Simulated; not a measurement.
# TaS2 (1×1) on MoSSe (1×1), started at parallel, shifted by (1/3,2/3) (MoSSe trigonal-prismatic (1H); TaS2 trigonal-prismatic (1H); facing atoms over hollows or bridges; layers strained to one cell)

Methods: PBE+D3(BJ) (plane waves to 420 eV, PAW); PBE (plane waves to 420 eV, PAW); r2SCAN (plane waves to 500 eV, PAW). Geometries and values that name no level are of the first. No spin–orbit coupling; the runs are not spin-polarised. Its k-point mesh 15×15×1, Fermi–Dirac width 0.05 eV. A dipole correction is on.

The gap between facing atomic planes is 2.92 Å and the step of the vacuum level across the stack (top less bottom) is -0.06 eV. The in-plane strain of TaS2 against the same sheet relaxed alone is -2.9 %, the interaction energy of the frozen layers is -37.0 meV/Å² and the interaction energy without the D3 term at this geometry is +5.2 meV/Å². The interaction energy at r2SCAN, without a dispersion term, at this geometry is -1.9 meV/Å² and the spacing and interaction energy when relaxed at plain PBE (a flat surface, so the spacing is loose) is 3.9 Å and -1.5 meV/Å². The work functions of the lower and upper faces comes out as 5.96 and 5.90 eV. The electron and hole barriers of MoSSe, by shifting the isolated sheet's edges rigidly with the potential inside it is 1.63 and 0.04 eV, the work function of the TaS2 sheet alone, without MoSSe, is 5.81 eV and the electron barrier by the Schottky–Mott rule, from the layers frozen as in the stack is 2.24 eV.

```
CELL_PARAMETERS angstrom
      3.21714     0.00000     0.00000
     -1.60857     2.78612     0.00000
      0.00000     0.00000    27.49000
ATOMIC_POSITIONS crystal
  S  0.66667 0.33333 0.33039
  Mo 0.33333 0.66667 0.38617
  Se 0.66667 0.33333 0.44820
  S  0.00000 0.00000 0.55455
  Ta 0.66667 0.33333 0.61249
  S  0.00000 0.00000 0.67074
```
